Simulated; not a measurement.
Base system: SrO in the rock salt structure (space group Fm-3m, No. 225; a = 5.122 Å). Axes: x, y, z lie along the cube axes.

The values are results of PBEsol (plane waves to 420 eV, PAW, no SOC), not measurements.

Strains are applied to the cell and any free atomic positions relax.

One change was made to it. Results:

```csv
quantity,base,after
electron mass,"1.2 mₑ along k, 0.39 mₑ across (at X)","1.2 mₑ along k, 0.40 mₑ across (at X)"
smallest direct gap,3.26 eV,3.24 eV
band gap,3.20 eV,3.16 eV
energy relative to the base (free energy F),0 meV/atom,+5.4 meV/atom
"valence-band top at Γ (three highest levels, from the VBM)","0.00, 0.00, 0.00 eV","0.00, 0.00, -0.08 eV"
```

Q: Which of these changes matches the shifts?
(A) uniaxial strain ε_zz = −2.00 %
(B) uniaxial strain ε_zz = +1.00 %
(C) uniaxial strain ε_zz = +2.50 %
(D) uniaxial strain ε_zz = −1.50 %
(E) uniaxial strain ε_zz = +1.50 %

A: C, uniaxial strain ε_zz = +2.50 %. For comparison, the electron mass in the other runs: uniaxial strain ε_zz = +1.00 % gives 1.2 mₑ along k, 0.39 mₑ across (at X); uniaxial strain ε_zz = −2.00 % gives 1.2 mₑ along k, 0.39 mₑ across (at X); uniaxial strain ε_zz = −1.50 % gives 1.2 mₑ along k, 0.39 mₑ across (at X); uniaxial strain ε_zz = +1.50 % gives 1.2 mₑ along k, 0.39 mₑ across (at X).

Masses are band curvatures over ±0.01 Å⁻¹ around the edge. Along k means along the line from Γ to the band edge. No phonon test of stability was made.

The program is a first-principles code.
